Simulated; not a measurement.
System: AlB2-type AlB2. Method: rVV10 (plane waves, PAW).

Numerical settings: plane-wave cutoff 520 eV, 24×24×18 k mesh (along the axes of the cell as run), Fermi–Dirac smearing 0.05 eV, scalar-relativistic PAW data made under PBE.

A third-order Birch–Murnaghan fit to the energies gives V0 = 8.591 Å³/atom, B0 = 172 GPa, B′ = 4.1.

| V (Å³/atom) | P (GPa) |
|---|---|
| 8.248 | (withheld) |
| 8.420 | (withheld) |
| 8.592 | 0.00 |
| 8.763 | (withheld) |
| 8.935 | (withheld) |

**Question.** Estimate the withheld pressures from this fit; the answers are the runs' own values.

**Answer.** 
- 8.248, P (GPa): 7.64
- 8.420, P (GPa): 3.62
- 8.763, P (GPa): -3.28
- 8.935, P (GPa): -6.23

The formula P = (3/2) B0 (x^(7/3) − x^(5/3)) [1 + (3/4)(B′ − 4)(x^(2/3) − 1)] with x = V0/V meets the computed pressures within 0.03 GPa when these rounded values are put in.

Shape and atoms are relaxed at each volume.

Measured, for comparison: bulk modulus 170 ± 1 GPa (300 K, not corrected to a static lattice, Al-deficient sample, Al0.89B2; as tabulated in Loa et al. (2002), arXiv:cond-mat/0206051). Computed (rounded) less measured: bulk modulus +1 %. A static lattice is as a rule a little smaller and stiffer than an uncorrected measurement, which narrows the difference in the bulk modulus and would widen misses of the other sign.

Note: the bulk modulus comes from volumes at which shape and atoms were relaxed.

Computing time: roughly 5 core-minutes.

The program is a code for electronic structure.
